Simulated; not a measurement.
System: fluorite CoSi₂. Method: PBEsol (plane waves, PAW).

Settings: plane-wave cutoff 520 eV, 12×12×12 k mesh, Fermi–Dirac smearing 0.1 eV, perturbation theory, force constants from a 4×4×4 q mesh, no spin polarisation, scalar-relativistic PAW data made under PBE.

Quasi-harmonic results against temperature at zero pressure (zero-point motion included, B isothermal):

```tsv
T (K)	a (Å)	linear α (10⁻⁶/K)	B (GPa)	C_P (J/K per mol of atoms)	Grüneisen γ
100	5.3237	2.92	190.3	8.23	1.54
200	5.3265	6.92	188.1	17.86	1.67
300	5.3307	8.64	185.4	21.74	1.70
500	5.3408	10.08	179.3	24.56	1.73
600	5.3463	10.51	176.1	25.26	1.74
700	5.3520	10.90	172.8	25.81	1.75
800	5.3580	11.26	169.4	26.28	1.76
```

The crystal is taken as a harmonic solid at every temperature: melting, phase changes and anharmonicity beyond the change of volume are not seen.

The program is a code for electronic structure.
